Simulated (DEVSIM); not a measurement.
DEVSIM, 1D drift-diffusion, Boltzmann statistics, complete ionisation; no tunnelling, impact ionisation, image-force lowering or self-heating.

System: abrupt InP n-p junction, at 300 K.

```tsv
layer (left to right)	material	thickness (μm)	Nd (cm⁻³)	Na (cm⁻³)	τn (s)	τp (s)
1	InP	0.750	5.3e16	-	7.9e-10	7.9e-10
2	InP	160	-	5e14	7.9e-10	7.9e-10
```

Left contact: ohmic. Right contact: ohmic. Voltage is applied to the left contact. Recombination: SRH at mid-gap. Mobility is μmin + (μ − μmin)/(1 + (N/Nref)^α).

Constants are typed, rounded textbook-type inputs, not results; the design itself was drawn at random and stands for no fabricated device. Values at 300 K. The table also holds parameters that only a changed run uses.

```csv
parameter,InP
gap (eV),1.344
affinity (eV),4.38
permittivity,12.5
Nc (cm⁻³),5.7e17
Nv (cm⁻³),1.1e19
μn (cm²/Vs),5200
μp (cm²/Vs),170
"μn,min",400
"μp,min",10
"Nref,n",3e17
"Nref,p",4.9e17
αn,0.47
αp,0.62
Cn (cm⁶/s),9e-31
Cp (cm⁶/s),9e-31
```

One input was changed, with this effect: potential step across the device at zero bias 1.024 → 0.993 V; largest field in the device at zero bias 16000 → 13000 V/cm.

Which change was it?
(A) doping Na of layer 2 5e+14 → 1.5e+14 cm^-3
(B) minority lifetime in layer 2 7.9e-10 → 2.4e-08 s
(C) thickness of layer 2 160 → 270 μm
(D) Auger recombination switched on
(E) constant mobility in place of the doping-dependent one
(F) minority lifetime in layer 1 7.9e-10 → 2.4e-10 s

A, doping Na of layer 2 5e+14 → 1.5e+14 cm^-3
